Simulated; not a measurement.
A computed series for In2HgTe4: response to strain

Consider In2HgTe4 (space group I-4, No. 82; a = 6.2314 Å, c = 12.4046 Å). Axes: x, y, z lie along a, b, c of the conventional cell.

Strains are applied to the cell and any free atomic positions relax.

Calculations: PBEsol (PAW; 420 eV plane waves; no SOC).

Notes on the quantities. pressure: mean of the normal stresses, compression positive; energy relative to the base: free energy F.

```json
[
 {"variant": "base", "electron mass": "0.096 mₑ along c, 0.047 mₑ across (at Γ)", "largest internal atomic displacement": "–", "pressure": "0.00 GPa", "band gap": "0.50 eV", "energy relative to the base": "0 meV/atom"},
 {"variant": "tensor shear ε_xz = +0.40 %", "electron mass": "0.096 mₑ along z, 0.047 mₑ across (at Γ)", "largest internal atomic displacement": "small, not listed", "pressure": "0.00 GPa", "band gap": "0.49 eV", "energy relative to the base": "+0.1 meV/atom"},
 {"variant": "tensor shear ε_xz = +0.80 %", "electron mass": "0.097 mₑ along z, 0.047 mₑ across (at Γ)", "largest internal atomic displacement": "0.017 Å", "pressure": "0.00 GPa", "band gap": "0.49 eV", "energy relative to the base": "+0.6 meV/atom"},
 {"variant": "tensor shear ε_xz = +1.60 %", "electron mass": "0.097 mₑ along z, 0.047 mₑ across (at Γ)", "largest internal atomic displacement": "0.035 Å", "pressure": "0.03 GPa", "band gap": "0.46 eV", "energy relative to the base": "+2.2 meV/atom"},
 {"variant": "tensor shear ε_xz = +1.20 %", "electron mass": "0.097 mₑ along z, 0.047 mₑ across (at Γ)", "largest internal atomic displacement": "0.026 Å", "pressure": "0.01 GPa", "band gap": "0.47 eV", "energy relative to the base": "+1.2 meV/atom"}
]
```

With Hg and Te present, leaving out spin-orbit coupling can change the band edges. Effective masses come from finite differences of ±0.01 Å⁻¹. No phonon test of stability was made.
